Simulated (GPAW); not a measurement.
Worked example: self-consistent single point of Ba₂FeWO₆ (I4/m, 10 atoms in the cell) in GPAW

Method: PBEsol+U, GPAW PAW datasets PBEsol (made by gpaw-setup) (plane waves; GPAW).

Input:

```python
from ase import Atoms
from ase.units import GPa
from gpaw import GPAW, PW

atoms = Atoms(['W', 'Fe', 'Ba', 'Ba', 'O', 'O', 'O', 'O', 'O', 'O'],
              cell=[[-2.831612, 2.831612, 3.997912],
                    [2.831612, -2.831612, 3.997912],
                    [2.831612, 2.831612, -3.997912]],
              scaled_positions=[[0.000000, 0.000000, 0.000000],
                                [0.500000, 0.500000, 0.000000],
                                [0.750000, 0.250000, 0.500000],
                                [0.250000, 0.750000, 0.500000],
                                [0.240000, 0.238000, 0.478000],
                                [0.238000, 0.760000, 0.998000],
                                [0.760000, 0.762000, 0.522000],
                                [0.762000, 0.240000, 0.002000],
                                [0.236000, 0.236000, 0.000000],
                                [0.764000, 0.764000, 0.000000]],
              pbc=True)

atoms.set_initial_magnetic_moments([0.0, 4.0, 0.0, 0.0, 0.0, 0.0, 0.0, 0.0, 0.0, 0.0])

calc = GPAW(spinpol=True,
            mode=PW(950),
            xc='PBEsol',
            setups={'W': ':d,6.2', 'Fe': ':d,5.3'},
            kpts=(4, 4, 4),
            occupations={'name': 'methfessel-paxton', 'width': 0.136, 'order': 1},
            nbands=-14,
            convergence={'density': 1e-05, 'energy': 1e-05},
            symmetry={'symmorphic': False, 'tolerance': 0.0005},
            maxiter=150,
            txt='-')

atoms.calc = calc

energy = atoms.get_potential_energy()
print('Energy (eV):', round(energy, 6))
forces = atoms.get_forces()
print('Forces (eV/Ang):')
print(forces.round(5))
stress = atoms.get_stress()
print('Stress (GPa, Voigt):', (stress / GPa).round(4))
```

Log, with long lists cut:

```
Input parameters:
  convergence: {density: 1e-05,
                energy: 1e-05}
  kpts: [4 4 4]
  maxiter: 150
  mode: {ecut: 950.0,
         name: pw}
  nbands: -14
  occupations: {name: methfessel-paxton,
                order: 1,
                width: 0.136}
  setups: {Fe: :d,5.3,
           W: :d,6.2}
  spinpol: True
  symmetry: {symmorphic: False,
             tolerance: 0.0005}
  xc: PBEsol

species:
  W:
    name: Tungsten
    Z: 74.0
    valence: 14
    core: 60
    charge: 0.0
    Hubbard: {U: 6.2,  # eV
              l: 2,
              scale: True}
    file: W.PBEsol.gz

    # Using partial waves for W as LCAO basis

  Fe:
    name: Iron
    Z: 26.0
    valence: 8
    core: 18
    charge: 0.0
    Hubbard: {U: 5.3,  # eV
              l: 2,
              scale: True}
    file: Fe.PBEsol.gz

    # Using partial waves for Fe as LCAO basis

  Ba:
    name: Barium
    Z: 56.0
    valence: 10
    core: 46
    charge: 0.0
    file: Ba.PBEsol.gz

    # Using partial waves for Ba as LCAO basis

  O:
    name: Oxygen
    Z: 8.0
    valence: 6
    core: 2
    charge: 0.0
    file: O.PBEsol.gz

    # Using partial waves for O as LCAO basis

Reference energy: -927815.178447  # eV

Spin-polarized calculation.
Initial magnetic moment: 4.000000

Convergence criteria:
 Maximum [total energy] change in last 3 cyles: 1e-05 eV / valence electron
 Maximum integral of absolute [dens]ity change: 1e-05 electrons / valence electron
 Maximum integral of absolute [eigenst]ate change: 4e-08 eV^2 / valence electron
 Maximum number of scf [iter]ations: 150

Symmetries present (total): 8
Symmetries with fractional translations: 0
64 k-points: 4 x 4 x 4 Monkhorst-Pack grid
12 k-points in the irreducible part of the Brillouin zone
       k-points in crystal coordinates                weights
   0:     0.12500000   -0.12500000    0.12500000          4/64
   1:     0.12500000    0.12500000   -0.12500000          2/64
   [... lines left out ...]
  55 bands from LCAO basis set

Atomic positions and initial magnetic moments

Positions:
   0 W      0.000000    0.000000    0.000000    ( 0.0000,  0.0000,  0.0000)
   1 Fe     0.000000    0.000000    3.997912    ( 0.0000,  0.0000,  4.0000)
   2 Ba     0.000000    2.831612    1.998956    ( 0.0000,  0.0000,  0.0000)
   3 Ba     2.831612    0.000000    1.998956    ( 0.0000,  0.0000,  0.0000)
   4 O      1.347847    1.359174    0.000000    ( 0.0000,  0.0000,  0.0000)
   5 O      4.304050    1.347847    0.000000    ( 0.0000,  0.0000,  0.0000)
   6 O      1.483765    1.472438    3.997912    ( 0.0000,  0.0000,  0.0000)
   7 O     -1.472438    1.483765    3.997912    ( 0.0000,  0.0000,  0.0000)
   8 O     -0.000000    0.000000    1.887014    ( 0.0000,  0.0000,  0.0000)
   9 O     -0.000000    0.000000    6.108810    ( 0.0000,  0.0000,  0.0000)

Unit cell:
           periodic     x           y           z      points  spacing
  1. axis:    yes   -2.831612    2.831612    3.997912    42     0.1100
  2. axis:    yes    2.831612   -2.831612    3.997912    42     0.1100
  3. axis:    yes    2.831612    2.831612   -3.997912    42     0.0953

  Lengths:   5.658565   5.658565   5.658565
  Angles:  119.945515 119.945515  90.094396

Effective grid spacing dv^(1/3) = 0.1201
     iter     time        total  log10-change:  magmom
                         energy   eigst   dens
iter:   1 --:--:--   -82.561121                   +4.0127
iter:   2 --:--:--   -80.457480   -0.84  -0.96    +4.0038
iter:   3 --:--:--   -74.866477   -0.67  -1.03    +3.9991
iter:   4 --:--:--   -74.676390   -1.24  -1.36    +3.9999
iter:   5 --:--:--   -74.898315   -1.67  -1.48    +3.9997
iter:   6 --:--:--   -75.102066   -1.38  -1.67    +4.0000
   [... 11 lines left out ...]
iter:  18 --:--:--   -75.292794   -3.23  -2.51    +4.0000
iter:  19 --:--:--   -75.272683   -3.09  -2.55    +4.0000
iter:  20 --:--:--   -75.272341   -3.89  -2.88    +4.0000
iter:  21 --:--:--   -75.273943   -4.12  -2.97    +4.0000
iter:  22 --:--:--   -75.273991   -5.18  -3.05    +4.0000
iter:  23 --:--:--   -75.273862c  -4.71  -3.12    +4.0000
iter:  24 --:--:--   -75.274763   -4.59  -3.24    +4.0000
iter:  25 --:--:--   -75.274877   -5.38  -3.42    +4.0000
iter:  26 --:--:--   -75.275232c  -5.20  -3.46    +4.0000
iter:  27 --:--:--   -75.275256c  -6.33  -3.84    +4.0000
iter:  28 --:--:--   -75.275284c  -5.44  -3.86    +4.0000
iter:  29 --:--:--   -75.275305c  -6.61  -4.01    +4.0000
iter:  30 --:--:--   -75.275315c  -6.56  -4.04    +4.0000
iter:  31 --:--:--   -75.275310c  -7.06  -4.06    +4.0000
iter:  32 --:--:--   -75.275312c  -7.22  -4.14    +4.0000
iter:  33 --:--:--   -75.275317c  -7.80c -4.24    +4.0000
iter:  34 --:--:--   -75.275318c  -7.54c -4.30    +4.0000
iter:  35 --:--:--   -75.275318c  -7.96c -4.39    +4.0000
iter:  36 --:--:--   -75.275320c  -7.73c -4.44    +4.0000
iter:  37 --:--:--   -75.275323c  -7.55c -4.49    +4.0000
iter:  38 --:--:--   -75.275325c  -7.70c -4.59    +4.0000
iter:  39 --:--:--   -75.275325c  -8.41c -4.67    +4.0000
iter:  40 --:--:--   -75.275327c  -7.54c -4.69    +4.0000
iter:  41 --:--:--   -75.275327c  -8.63c -4.94    +4.0000
iter:  42 --:--:--   -75.275326c  -7.53c -4.99    +4.0000
iter:  43 --:--:--   -75.275326c  -8.62c -5.27c   +4.0000
Converged after 43 iterations.

Dipole moment: (-0.000000, -0.000000, -0.000000) |e|*Ang

Total magnetic moment: (0.000000, 0.000000, 3.999999)
Local magnetic moments:
   0 W  ( 0.000000,  0.000000,  0.051543)
   1 Fe ( 0.000000,  0.000000,  3.641824)
   2 Ba ( 0.000000,  0.000000, -0.001076)
   3 Ba ( 0.000000,  0.000000, -0.001076)
   4 O  ( 0.000000,  0.000000,  0.018580)
   5 O  ( 0.000000,  0.000000,  0.018580)
   6 O  ( 0.000000,  0.000000,  0.018580)
   7 O  ( 0.000000,  0.000000,  0.018580)
   8 O  ( 0.000000,  0.000000,  0.023317)
   9 O  ( 0.000000,  0.000000,  0.023317)

Energy contributions relative to reference atoms: (reference = -927815.178447)

Kinetic:       +114.955852
Potential:     -108.339606
External:        +0.000000
XC:             -83.355519
Entropy (-ST):   +0.002072
Local:           +1.462565
SIC:             +0.000000
--------------------------
Free energy:    -75.274636
Extrapolated:   -75.275326

Spin contamination: 0.031773 electrons
Showing only first 2 kpts
                      Up                     Down
 Kpt  Band  Eigenvalues  Occupancy  Eigenvalues  Occupancy
  0    37      7.67637    1.00000     11.64550    0.04638
  0    38      7.72371    1.00000     11.74639   -0.03085
  0    39      7.76708    1.00000     12.32059   -0.00000
  0    40      8.36264    1.00000     13.46726   -0.00000

  1    37      7.67167    1.00000     11.70543   -0.03364
  1    38      7.77328    1.00000     11.70543   -0.03364
  1    39      7.77328    1.00000     12.32638   -0.00000
  1    40      7.97433    1.00000     13.15850   -0.00000

Fermi level: 11.55267

Gap: 1.982 eV
Transition (v -> c):
  (s=1, k=10, n=36, [0.38, 0.38, 0.12]) -> (s=1, k=0, n=37, [0.12, -0.12, 0.12])
Direct/indirect transitions are different
Direct gap: 1.990 eV
Transition at: (s=1, k=10, n=36, [0.38, 0.38, 0.12])
Energy (eV): -75.275326

Forces in eV/Ang:
  0 W    -0.00000    0.00000   -0.00000
  1 Fe    0.00000    0.00000    0.00000
  2 Ba    0.00000    0.00000    0.00000
  3 Ba    0.00000    0.00000    0.00000
  4 O     0.03531    0.02757    0.00000
  5 O    -0.02757    0.03531   -0.00000
  6 O    -0.03531   -0.02757    0.00000
  7 O     0.02757   -0.03531    0.00000
  8 O     0.00000    0.00000    1.10517
  9 O     0.00000    0.00000   -1.10517

Stress tensor:
    -0.061592     0.000000    -0.000000
     0.000000    -0.061592    -0.000000
    -0.000000    -0.000000    -0.062642
Stress (GPa, Voigt): [ -9.8681  -9.8681 -10.0363  -0.      -0.       0.    ]
```

The run converged in 43 iterations. GPAW prints stress with tension positive.

At such cutoffs GPAW's stress carries a finite-basis (Pulay) error, which enters relaxed cells too; its log prints stress with tension positive.

The starting cell comes from a database of published, mostly measured structures (it also holds non-ambient and calculated ones), without a prior relaxation at this level. Its lattice was rescaled by a random factor within 2.5 % of one. Spin-orbit coupling is off. With one magnetic atom in the cell only a parallel order is possible. With U or open f shells several self-consistent states can exist. Forces in this geometry exceed 1 eV/Å. The log's gap of 1.98 eV is taken on this k-mesh only. The Fermi level just below the empty bands, and the small positive and negative occupancies there, are artefacts of Methfessel-Paxton smearing in a gapped system, not a sign of a metal or of doping.

Cost on one core of a shared machine: roughly 20 min.
